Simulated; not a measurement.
## MnNiGe under a change: non-magnetic

Consider MnNiGe (space group P6_3/mmc, No. 194; a = 4.009 Å, c = 5.162 Å; ferromagnetic; a cell from a computed database, its experimental status unchecked).

Perturbation: the non-magnetic state is imposed and the cell is relaxed again.

Level of theory: PBEsol (PAW, no spin-orbit coupling). Settings: 13×13×10 k-points, 0.05 eV Fermi–Dirac smearing, for the changed cell.

```tsv
quantity	base	changed	shift
volume per atom	11.98 Å³	11.43 Å³	-0.55 Å³
lattice parameter a	4.009 Å	4.011 Å	+0.002 Å
c/a ratio	1.288	1.227	-0.0602
space group (of the atoms, moments ignored)	P6_3/mmc (No. 194)	P6_3/mmc (No. 194)	–
shortest interatomic distance	2.315 Å	2.316 Å	+0.001 Å
energy relative to the base (σ→0) (to 0.01 eV only: unlike meshes or grids)	0.00 eV/atom	+0.13 eV/atom	+0.13 eV/atom
band gap	zero	zero	–
```

Other magnetic orders, which the real material may have, were not ruled out. Whether these cells are dynamically stable was not tested. Spin-polarised in the final run: base; the other runs are not. MnNiGe has a high density of states at the Fermi level and may be magnetic at this level.
